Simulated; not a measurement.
This concerns the surface energy of the W(110) slab, the mean of its two faces. Reaction: 5 W (bcc) → cell A.

A: a slab of W (bcc, Im-3m) cut along (110), 5 atoms, rhombic cell of 2.76 Å (7.2 Å²), symmetry Cmmm within 0.02 Å, 8.9 Å thick under 16 Å of vacuum, in-plane vectors held at the crystal's; planes from bottom to top: W × 5; all atoms within 0.5 Å of the crystal's sites, in a cell too small to show a reconstruction; spin state with PBE: run without spin.

Setting: static, neutral cells (PAW) whose structures rest at the PBE level. The program runs with its PAW set soft_1. Other levels take these structures. The lattices are those relaxed with PBE, so at other levels the solids can be strained, which adds to the spread. A dispersion term was computed beside PBE (D3(BJ)) and r2SCAN (D4) and is taken off here; the other levels were run without one. The runs are scalar-relativistic, without spin-orbit coupling.

Measured surface energy, not of this face alone: 3.27 J/m² (averaged over many facets (from liquid surface tension); sources disagree; as tabulated in arXiv:1904.00263). It is no value for one ideal face, so it sets the scale and ranks no level.

**Question.** What do the levels (PBE, LDA, PBEsol, RPBE, r2SCAN) give beside the measured value?

**Answer.** 
```
Method  computed (J/m²)  computed less measured
------  ---------------  ----------------------
PBE                3.28                    0.01
LDA                3.68                    0.41
PBEsol             3.60                    0.33
RPBE               3.11                   -0.16
r2SCAN             3.56                    0.29
```

The levels shown span 0.57 J/m², from RPBE (3.11) to LDA (3.68).
